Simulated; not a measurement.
Ge3Si (I4/mmm, No. 139; start mp-1187004) was calculated with LDA (PAW).

Input file:

Input:
```yaml
crystal:
  lattice:
    - [-1.9339559273, 1.9339559273, 4.7239839385]
    - [1.9339559273, -1.9339559273, 4.7239839385]
    - [1.9339559273, 1.9339559273, -4.7239839385]
  atoms:
    - { symbol: Si, position: [0.0, 0.0, 0.0] }
    - { symbol: Ge, position: [0.75, 0.25, 0.5] }
    - { symbol: Ge, position: [0.25, 0.75, 0.5] }
    - { symbol: Ge, position: [0.5, 0.5, 0.0] }
basis:
  ecutwfc: 520
  ecutrho_ratio: 4
  xc_grid: 2
kpoints:
  mp_grid: { grid: [20, 20, 20] }
hamiltonian:
  xc: lda
  dispersion: none
  pseudopotentials: { kind: paw }
scf:
  occupations: { method: fermi_dirac, width: 0.05 }
output:
  forces: true
  stress: true
  eigenvalues: true
relax:
  f_tol: 0.004
  escape_saddle: false
  max_steps: 80
  cell: { stress_tol: 0.02, fix: [volume] }
```

Excerpt of the program's output:

```
Relaxation: its limit of steps is 80 (relax.max_steps)
Crystal: 4 atoms, lattice volume = 70.674 Å³
Basis set: ecut = 520 eV, 1897 PW (Γ), exchange–correlation on 90×90×90 points (8 copies of the dense FFT grid, shifted against one another)
Bands: 28, of which v1, the nominal top of the filled ones, is band 23 counted from 1 (22 counted from 0)
Symmetry: 16 space group operations
Space group: I4/mmm (ITA 139), of the structure as read, at distance tolerance 4.1e-5 Å
k-points: 641 of 8000
Functional: x = slater, c = lda
SCF iter   1: F=—  HF=-13254.256974 eV  |F-HF|=—  |Δ(HF+E_count)|=         —  Δρ=5.91e-3  dr2=2.38e-2
SCF iter   2: F=—  HF=-13254.249984 eV  |F-HF|=—  |Δ(HF+E_count)|=   6.99e-3  Δρ=3.33e-3  dr2=9.56e-3
  ...
SCF 1 converged in 7 iterations: F = -13254.246682 eV  dr2 = 1.99e-8
Crystal: 4 atoms, lattice volume = 70.674 Å³
Initial density: handed on by an earlier stage of this run
SCF 2 converged in 4 iterations: F = -13254.246693 eV  dr2 = 5.50e-10
Crystal: 4 atoms, lattice volume = 70.674 Å³
SCF 3 converged in 5 iterations: F = -13254.246713 eV  dr2 = 6.71e-10
Crystal: 4 atoms, lattice volume = 70.674 Å³
SCF iter   4: F=—  HF=-13254.246714 eV  |F-HF|=—  |Δ(HF+E_count)|=  6.55e-11  Δρ=2.42e-7  dr2=1.17e-11
SCF iter   5: F=-13254.246714 eV  HF=-13254.246714 eV  |F-HF|=3.64e-12  |Δ(HF+E_count)|=  1.46e-11  Δρ=5.47e-8  dr2=1.01e-12
SCF 4 converged in 5 iterations: F = -13254.246714 eV  dr2 = 1.01e-12
SCF converged after 5 iterations
Free energy (F): -13254.246714 eV
Internal energy: -13254.232490 eV  (E = F + TS)
E sigma→0 (E₀):  -13254.239602 eV
Fermi energy:    10.849638 eV
--- Forces (eV/Å), atoms counted from 1 ---
  atom   1  Si    -0.00000000     0.00000000     0.00000000
  atom   2  Ge    -0.00000000     0.00000000     0.00000000
  atom   3  Ge     0.00000000     0.00000000     0.00000000
  atom   4  Ge     0.00000000     0.00000000    -0.00000000
--- Stress (GPa, compression-positive) ---
       -1.505273       0.000000       0.000000
        0.000000      -1.505273       0.000000
        0.000000      -0.000000      -1.503758
  P = ⅓ Tr σ = -1.5048 GPa (-15.048 kbar)
```

The cell is one volume of an energy–volume scan, off the minimum.

The PAW data were made under PBE.

Note: the relaxation could not lower the start's symmetry, so the cell can be a saddle point above a distorted one.

Computing time: around 6 core-minutes (rough).

A start named mp-… is a Materials Project structure, which can be a computed phase never made.
